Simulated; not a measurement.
Cell and atoms of liquid or glassy (it is in mid-quench) Si$_{108}$Ge$_{36}$: The frame is taken from the quench, at a set temperature of 765 K (mean kinetic temperature of the ramp that ends there 821 K), run with the CHGNet potential and a short-range wall. The volume is set by the preparation, not predicted. It is a model cell: composition and starting density were chosen by hand, and all elements were melted together. Levels lie close to the Fermi energy in this frame, and no moments were tried. The stretch lasted under a few ps.

```xyz
144
Lattice="14.3906 0.0000 0.0000 0.0000 14.3906 0.0000 0.0000 0.0000 14.3906" Properties=species:S:1:pos:R:3 pbc="T T T"
Si     6.4163     0.2890     0.4869
Si     2.7006    11.1569     5.5079
Si     8.4991     2.7775    11.0840
Si     3.5627     9.9178     7.5467
Si     1.5513     4.7500    10.9143
Si     2.7536     5.4611     5.0712
Si    10.6301     0.1947     9.1712
Si    14.0236    13.5809    10.1072
Si    13.8147     9.7429     9.4016
Si     0.3100     7.2815     8.1822
Si     9.2153     1.5963    12.9452
Si     1.2943     2.9066    14.1793
Si     8.9876    10.6163     5.1285
Si    11.3474     0.0427     6.6839
Si     5.4367    14.1478     5.5742
Si    11.0857     0.2630     3.2814
Si    14.0508    11.1041    13.0910
Si    10.7205     3.8881     3.2632
Si    12.3547     2.4849     6.4508
Si     0.6182     0.5541     4.4541
Si    13.7483     7.4554     1.6731
Si     2.6452     1.7020     3.0940
Si     7.5118    11.8486     1.7484
Si     2.9413     3.1718    12.0916
Si    12.7046     2.2720     3.3802
Si     3.6219     5.0884     1.4903
Si     5.0328     5.7524     5.1200
Si     8.0728     7.4524     3.9399
Si     5.9096     8.8721    12.5898
Si     8.8568    13.6100    12.3427
Si    11.3677     7.6358     5.4494
Si    12.1840     9.6786    12.3934
Si     1.1561     8.3481    10.0453
Si     4.9718    13.1587     1.8153
Si    14.0099     5.7552    14.2549
Si    10.1691     6.3746    12.0523
Si    13.6828     0.4860     8.0691
Si    11.3466     7.1190     1.8484
Si    13.3976     5.7554     5.1540
Si    12.7581     0.2159    13.1088
Si     8.4376     9.6624     2.9959
Si     8.3586     5.0907    11.6162
Si     1.1029     6.9883     5.5728
Si     6.3205     7.6905     5.7201
Si     2.1015     4.1721     2.9602
Si     7.2564    10.1467     9.5112
Si     9.4701     8.6625     6.5408
Si     6.6790     1.8490     5.3563
Si     7.2278     7.6531     7.9635
Si     2.0079     4.0372     6.7441
Si     8.9451     0.8828     5.8164
Si     6.6279     2.0740    10.2059
Si     1.7034     0.2590    10.7849
Si    11.9515     5.3575    10.6991
Si     8.4267    11.8847    13.9380
Si    12.9123    12.1174     3.0966
Si     7.6189     8.2994    10.8323
Si    12.8805    14.1031     4.4886
Si     5.7431     8.4158     0.5847
Si     1.2080    10.2174     0.3047
Si    12.9918    10.1116     4.4789
Si     0.4471     1.2006    12.7795
Si     0.4279     2.5772    10.7255
Si     3.6284    13.7641     7.4237
Si    10.7008     1.9077     4.9477
Si     8.1880    13.3456     6.8751
Si     9.4761     8.7670    12.1449
Si     8.9191     0.7515     0.8916
Si     0.2928    13.5229     1.9778
Si     3.7226     3.1539     0.2105
Si     3.5334    11.8826     8.7070
Si    11.0576    11.7792     1.0384
Si    10.0780    10.2029    13.9791
Si     9.3351    13.3071     2.0669
Si    10.5958     9.2089     1.6250
Si    13.2333     8.8065     7.2239
Si     5.0866    10.4299     1.5571
Si    10.7987     9.6329    10.4519
Si     5.4237     8.7195     9.7669
Si     1.4526    13.2531     6.2230
Si     8.7408    13.4131     9.9963
Si     2.6997     1.1300     0.8310
Si    13.5225     9.1836     0.2687
Si     5.6712     5.3405     2.9883
Si    10.7078     5.9085     8.7571
Si    12.3728     3.1860    10.9314
Si    11.5488     2.2159    12.8265
Si    13.2433    12.8774     0.2628
Si     5.3120    11.4898    10.4193
Si    10.7182    10.5533     3.5383
Si     0.8943    11.4892     9.9116
Si     3.6260     7.1191     0.1421
Si     5.3826    13.6441    13.2287
Si    14.3268    12.4435     7.6976
Si    12.8823    10.9847     6.6656
Si     0.4122     1.3446     2.1517
Si     7.3870     6.5432     1.8160
Si     6.3561    13.5624    11.0058
Si     5.6749     3.8113     6.4707
Si    10.7676     8.3754     8.4716
Si     1.5450     1.0133     8.4452
Si     0.3104     2.7771     5.5715
Si    14.2515     8.2683     3.7899
Si     1.3976     7.6898    14.3167
Si     6.7245    11.5502    12.5697
Si     5.2056     6.5026    12.9560
Si     1.4073     9.1603     6.6819
Si     6.5974     4.5797    13.1156
Ge    10.4101    11.8362     9.4365
Ge     3.9171     7.3967    11.1307
Ge     5.0576    11.8265     4.5773
Ge     5.3809     2.3580    13.2465
Ge     4.8142     0.8203     3.2768
Ge     8.0369     4.4561     0.5508
Ge     8.7042     2.7404     2.1592
Ge     1.9863    11.0533    11.9454
Ge     5.6008     9.8327     6.2821
Ge     3.6173     2.2532     6.8569
Ge     1.3718    10.1011     2.7645
Ge     7.3476     3.4153     8.1818
Ge     4.1727    10.6853    13.5671
Ge    10.1786     6.0280     3.8918
Ge    12.8434     7.1042    12.3355
Ge    10.5019     2.5931     9.5512
Ge     4.7350     7.4222     7.8078
Ge     5.0946     4.0896    10.8493
Ge     0.8183     6.7260    11.8678
Ge    10.6626    11.9196     7.1172
Ge     6.2148     2.8141     2.5306
Ge    14.0600     4.9863     7.8606
Ge     6.9015    14.0913     8.6716
Ge    11.9835     4.8444     6.8594
Ge     3.6088     9.0875     3.0712
Ge    11.8211    13.8870    10.9696
Ge     3.0234     5.3906     8.7558
Ge     7.6458    10.8686     7.1751
Ge    14.2256     4.3032     3.5737
Ge     9.7883     6.4479     0.1326
Ge    11.8059     3.6907     0.8017
Ge     3.9446    14.0114    11.1757
Ge     9.4567    13.1004     4.5181
Ge     8.3658     5.6788     9.1915
Ge     3.0189    13.5986    13.5524
Ge     2.6371    12.5985     2.6217
```

Level of theory: PBE, scalar-relativistic without spin-orbit coupling (plane waves to 420 eV, PAW). Sampling: the zone centre alone; Fermi-Dirac width 0.1 eV; no spin polarisation. One k-point is coarse where levels lie close to the Fermi energy, as here: forces can move by some tenths of an eV/Å on a denser mesh.

**Question.** What static pressure (without the ions' kinetic part) does the frame have on this sampling and cutoff?

**Answer.** 0.55 GPa

**Question.** Predict the force on each atom.

**Answer.** 
```json
[
 {"atom": "Si1", "Fx": "1.18", "Fy": "0.86", "Fz": "1.08"},
 {"atom": "Si2", "Fx": "-0.11", "Fy": "0.42", "Fz": "-0.63"},
 {"atom": "Si3", "Fx": "2.01", "Fy": "0.80", "Fz": "0.38"},
 {"atom": "Si4", "Fx": "-0.17", "Fy": "-1.09", "Fz": "-0.16"},
 {"atom": "Si5", "Fx": "0.79", "Fy": "-1.02", "Fz": "-0.67"},
 {"atom": "Si6", "Fx": "-0.54", "Fy": "-0.66", "Fz": "-0.95"},
 {"atom": "Si7", "Fx": "-0.34", "Fy": "1.08", "Fz": "-1.57"},
 {"atom": "Si8", "Fx": "0.48", "Fy": "-0.27", "Fz": "-0.46"},
 {"atom": "Si9", "Fx": "-0.58", "Fy": "0.24", "Fz": "0.46"},
 {"atom": "Si10", "Fx": "0.37", "Fy": "-0.43", "Fz": "-0.21"},
 {"atom": "Si11", "Fx": "0.54", "Fy": "-1.33", "Fz": "0.72"},
 {"atom": "Si12", "Fx": "-0.33", "Fy": "0.07", "Fz": "0.12"},
 {"atom": "Si13", "Fx": "0.05", "Fy": "0.06", "Fz": "0.45"},
 {"atom": "Si14", "Fx": "0.28", "Fy": "-0.65", "Fz": "0.77"},
 {"atom": "Si15", "Fx": "-0.15", "Fy": "-0.22", "Fz": "0.59"},
 {"atom": "Si16", "Fx": "-0.38", "Fy": "0.65", "Fz": "-0.92"},
 {"atom": "Si17", "Fx": "-0.20", "Fy": "0.66", "Fz": "-0.02"},
 {"atom": "Si18", "Fx": "-0.19", "Fy": "-1.73", "Fz": "-0.60"},
 {"atom": "Si19", "Fx": "1.03", "Fy": "-0.19", "Fz": "0.38"},
 {"atom": "Si20", "Fx": "1.52", "Fy": "0.53", "Fz": "1.15"},
 {"atom": "Si21", "Fx": "-0.52", "Fy": "-1.48", "Fz": "0.39"},
 {"atom": "Si22", "Fx": "-0.90", "Fy": "0.98", "Fz": "1.00"},
 {"atom": "Si23", "Fx": "-1.46", "Fy": "-1.06", "Fz": "0.19"},
 {"atom": "Si24", "Fx": "0.08", "Fy": "-0.10", "Fz": "0.20"},
 {"atom": "Si25", "Fx": "0.42", "Fy": "0.34", "Fz": "-0.83"},
 {"atom": "Si26", "Fx": "0.86", "Fy": "0.86", "Fz": "0.25"},
 {"atom": "Si27", "Fx": "0.37", "Fy": "0.07", "Fz": "1.04"},
 {"atom": "Si28", "Fx": "0.05", "Fy": "0.17", "Fz": "-0.28"},
 {"atom": "Si29", "Fx": "-0.09", "Fy": "0.06", "Fz": "-0.15"},
 {"atom": "Si30", "Fx": "0.00", "Fy": "0.86", "Fz": "-0.10"},
 {"atom": "Si31", "Fx": "0.89", "Fy": "-0.25", "Fz": "-0.27"},
 {"atom": "Si32", "Fx": "0.59", "Fy": "-0.18", "Fz": "0.91"},
 {"atom": "Si33", "Fx": "0.82", "Fy": "-0.05", "Fz": "0.44"},
 {"atom": "Si34", "Fx": "0.67", "Fy": "-0.47", "Fz": "-0.06"},
 {"atom": "Si35", "Fx": "-0.32", "Fy": "-0.08", "Fz": "0.45"},
 {"atom": "Si36", "Fx": "0.68", "Fy": "0.80", "Fz": "0.68"},
 {"atom": "Si37", "Fx": "-0.64", "Fy": "-0.22", "Fz": "-0.23"},
 {"atom": "Si38", "Fx": "0.11", "Fy": "-1.52", "Fz": "0.70"},
 {"atom": "Si39", "Fx": "-0.11", "Fy": "1.81", "Fz": "0.59"},
 {"atom": "Si40", "Fx": "-0.29", "Fy": "0.14", "Fz": "0.06"},
 {"atom": "Si41", "Fx": "-0.29", "Fy": "0.11", "Fz": "-0.25"},
 {"atom": "Si42", "Fx": "-0.92", "Fy": "-0.65", "Fz": "-0.70"},
 {"atom": "Si43", "Fx": "-0.60", "Fy": "0.95", "Fz": "-0.31"},
 {"atom": "Si44", "Fx": "0.73", "Fy": "-1.35", "Fz": "-0.82"},
 {"atom": "Si45", "Fx": "0.67", "Fy": "-0.12", "Fz": "1.10"},
 {"atom": "Si46", "Fx": "0.13", "Fy": "1.22", "Fz": "-0.43"},
 {"atom": "Si47", "Fx": "-0.55", "Fy": "-0.15", "Fz": "0.04"},
 {"atom": "Si48", "Fx": "0.17", "Fy": "0.20", "Fz": "-0.16"},
 {"atom": "Si49", "Fx": "0.93", "Fy": "0.03", "Fz": "0.07"},
 {"atom": "Si50", "Fx": "-0.71", "Fy": "-0.03", "Fz": "0.55"},
 {"atom": "Si51", "Fx": "-1.66", "Fy": "0.20", "Fz": "0.37"},
 {"atom": "Si52", "Fx": "-1.71", "Fy": "-0.67", "Fz": "-1.27"},
 {"atom": "Si53", "Fx": "-1.10", "Fy": "0.96", "Fz": "0.14"},
 {"atom": "Si54", "Fx": "-0.29", "Fy": "1.76", "Fz": "0.12"},
 {"atom": "Si55", "Fx": "0.79", "Fy": "0.19", "Fz": "0.45"},
 {"atom": "Si56", "Fx": "0.28", "Fy": "0.09", "Fz": "0.07"},
 {"atom": "Si57", "Fx": "-0.47", "Fy": "-0.52", "Fz": "0.60"},
 {"atom": "Si58", "Fx": "-0.16", "Fy": "-1.41", "Fz": "0.66"},
 {"atom": "Si59", "Fx": "0.26", "Fy": "-1.49", "Fz": "0.06"},
 {"atom": "Si60", "Fx": "1.27", "Fy": "-0.43", "Fz": "0.02"},
 {"atom": "Si61", "Fx": "-0.63", "Fy": "0.19", "Fz": "-0.60"},
 {"atom": "Si62", "Fx": "1.05", "Fy": "0.21", "Fz": "-1.18"},
 {"atom": "Si63", "Fx": "-0.71", "Fy": "0.15", "Fz": "-0.45"},
 {"atom": "Si64", "Fx": "-0.57", "Fy": "1.29", "Fz": "-1.09"},
 {"atom": "Si65", "Fx": "0.48", "Fy": "1.58", "Fz": "-1.29"},
 {"atom": "Si66", "Fx": "0.03", "Fy": "-0.86", "Fz": "-0.45"},
 {"atom": "Si67", "Fx": "-0.09", "Fy": "-1.18", "Fz": "-0.01"},
 {"atom": "Si68", "Fx": "-1.12", "Fy": "1.11", "Fz": "-1.48"},
 {"atom": "Si69", "Fx": "0.14", "Fy": "-1.88", "Fz": "0.03"},
 {"atom": "Si70", "Fx": "-0.99", "Fy": "0.69", "Fz": "0.36"},
 {"atom": "Si71", "Fx": "-0.38", "Fy": "-0.49", "Fz": "1.53"},
 {"atom": "Si72", "Fx": "1.35", "Fy": "1.23", "Fz": "1.18"},
 {"atom": "Si73", "Fx": "0.51", "Fy": "-0.39", "Fz": "-0.92"},
 {"atom": "Si74", "Fx": "1.07", "Fy": "-0.77", "Fz": "0.18"},
 {"atom": "Si75", "Fx": "-0.59", "Fy": "0.72", "Fz": "-0.06"},
 {"atom": "Si76", "Fx": "-1.35", "Fy": "-0.56", "Fz": "0.54"},
 {"atom": "Si77", "Fx": "0.18", "Fy": "0.98", "Fz": "0.28"},
 {"atom": "Si78", "Fx": "0.47", "Fy": "0.60", "Fz": "-0.71"},
 {"atom": "Si79", "Fx": "-0.42", "Fy": "0.10", "Fz": "0.12"},
 {"atom": "Si80", "Fx": "1.54", "Fy": "0.32", "Fz": "-0.88"},
 {"atom": "Si81", "Fx": "0.50", "Fy": "-0.15", "Fz": "0.27"},
 {"atom": "Si82", "Fx": "-0.40", "Fy": "-0.32", "Fz": "-0.29"},
 {"atom": "Si83", "Fx": "-1.24", "Fy": "0.58", "Fz": "-0.78"},
 {"atom": "Si84", "Fx": "-0.46", "Fy": "-0.94", "Fz": "-1.72"},
 {"atom": "Si85", "Fx": "0.61", "Fy": "0.81", "Fz": "-0.23"},
 {"atom": "Si86", "Fx": "1.14", "Fy": "-1.00", "Fz": "-0.13"},
 {"atom": "Si87", "Fx": "-0.66", "Fy": "-0.07", "Fz": "1.71"},
 {"atom": "Si88", "Fx": "-0.78", "Fy": "-0.58", "Fz": "-0.74"},
 {"atom": "Si89", "Fx": "-0.17", "Fy": "-0.53", "Fz": "-0.62"},
 {"atom": "Si90", "Fx": "1.59", "Fy": "0.62", "Fz": "-0.07"},
 {"atom": "Si91", "Fx": "-0.11", "Fy": "0.70", "Fz": "-2.04"},
 {"atom": "Si92", "Fx": "0.55", "Fy": "-0.29", "Fz": "1.09"},
 {"atom": "Si93", "Fx": "0.63", "Fy": "-1.37", "Fz": "-0.12"},
 {"atom": "Si94", "Fx": "-0.01", "Fy": "0.46", "Fz": "0.91"},
 {"atom": "Si95", "Fx": "-0.48", "Fy": "0.12", "Fz": "-0.56"},
 {"atom": "Si96", "Fx": "-0.38", "Fy": "1.71", "Fz": "-0.92"},
 {"atom": "Si97", "Fx": "-1.15", "Fy": "0.48", "Fz": "-0.07"},
 {"atom": "Si98", "Fx": "0.67", "Fy": "0.35", "Fz": "0.51"},
 {"atom": "Si99", "Fx": "-0.20", "Fy": "-0.59", "Fz": "-0.04"},
 {"atom": "Si100", "Fx": "1.09", "Fy": "-0.85", "Fz": "-0.40"},
 {"atom": "Si101", "Fx": "0.87", "Fy": "0.26", "Fz": "0.42"},
 {"atom": "Si102", "Fx": "-0.52", "Fy": "-0.52", "Fz": "-0.27"},
 {"atom": "Si103", "Fx": "0.61", "Fy": "-0.18", "Fz": "0.49"},
 {"atom": "Si104", "Fx": "-0.47", "Fy": "0.52", "Fz": "-0.78"},
 {"atom": "Si105", "Fx": "-2.13", "Fy": "-0.32", "Fz": "-1.09"},
 {"atom": "Si106", "Fx": "0.35", "Fy": "-0.27", "Fz": "0.07"},
 {"atom": "Si107", "Fx": "0.04", "Fy": "0.18", "Fz": "-0.15"},
 {"atom": "Si108", "Fx": "-0.74", "Fy": "0.39", "Fz": "-0.79"},
 {"atom": "Ge109", "Fx": "0.16", "Fy": "-0.78", "Fz": "1.50"},
 {"atom": "Ge110", "Fx": "-0.60", "Fy": "0.13", "Fz": "-0.42"},
 {"atom": "Ge111", "Fx": "-0.25", "Fy": "-0.15", "Fz": "-0.25"},
 {"atom": "Ge112", "Fx": "1.32", "Fy": "-0.51", "Fz": "-0.78"},
 {"atom": "Ge113", "Fx": "0.72", "Fy": "-0.49", "Fz": "0.88"},
 {"atom": "Ge114", "Fx": "1.11", "Fy": "0.84", "Fz": "0.46"},
 {"atom": "Ge115", "Fx": "0.39", "Fy": "0.20", "Fz": "0.69"},
 {"atom": "Ge116", "Fx": "0.47", "Fy": "0.00", "Fz": "0.98"},
 {"atom": "Ge117", "Fx": "-0.49", "Fy": "1.10", "Fz": "-0.85"},
 {"atom": "Ge118", "Fx": "0.14", "Fy": "-0.26", "Fz": "0.23"},
 {"atom": "Ge119", "Fx": "-0.04", "Fy": "0.54", "Fz": "0.07"},
 {"atom": "Ge120", "Fx": "0.22", "Fy": "0.17", "Fz": "0.16"},
 {"atom": "Ge121", "Fx": "0.26", "Fy": "-0.04", "Fz": "0.05"},
 {"atom": "Ge122", "Fx": "0.03", "Fy": "1.90", "Fz": "0.12"},
 {"atom": "Ge123", "Fx": "-0.59", "Fy": "0.12", "Fz": "0.32"},
 {"atom": "Ge124", "Fx": "-0.67", "Fy": "0.00", "Fz": "-0.13"},
 {"atom": "Ge125", "Fx": "-1.21", "Fy": "-0.53", "Fz": "0.42"},
 {"atom": "Ge126", "Fx": "-0.36", "Fy": "-0.23", "Fz": "-0.35"},
 {"atom": "Ge127", "Fx": "0.46", "Fy": "0.95", "Fz": "0.96"},
 {"atom": "Ge128", "Fx": "0.15", "Fy": "0.39", "Fz": "-1.73"},
 {"atom": "Ge129", "Fx": "-0.11", "Fy": "0.35", "Fz": "0.54"},
 {"atom": "Ge130", "Fx": "2.25", "Fy": "-0.19", "Fz": "1.34"},
 {"atom": "Ge131", "Fx": "-1.36", "Fy": "1.07", "Fz": "0.47"},
 {"atom": "Ge132", "Fx": "-2.13", "Fy": "-0.20", "Fz": "-0.20"},
 {"atom": "Ge133", "Fx": "0.79", "Fy": "-0.02", "Fz": "0.29"},
 {"atom": "Ge134", "Fx": "0.67", "Fy": "-1.07", "Fz": "1.12"},
 {"atom": "Ge135", "Fx": "-0.01", "Fy": "-0.34", "Fz": "0.54"},
 {"atom": "Ge136", "Fx": "-0.07", "Fy": "0.29", "Fz": "0.46"},
 {"atom": "Ge137", "Fx": "-0.54", "Fy": "-0.98", "Fz": "-0.51"},
 {"atom": "Ge138", "Fx": "0.22", "Fy": "-0.79", "Fz": "-0.26"},
 {"atom": "Ge139", "Fx": "0.11", "Fy": "0.39", "Fz": "-0.13"},
 {"atom": "Ge140", "Fx": "0.05", "Fy": "-0.03", "Fz": "-0.82"},
 {"atom": "Ge141", "Fx": "-0.06", "Fy": "-0.26", "Fz": "0.21"},
 {"atom": "Ge142", "Fx": "-1.07", "Fy": "-0.23", "Fz": "-0.45"},
 {"atom": "Ge143", "Fx": "-1.12", "Fy": "-0.67", "Fz": "0.67"},
 {"atom": "Ge144", "Fx": "-0.76", "Fy": "-0.25", "Fz": "0.44"}
]
```
(forces in eV/Å)
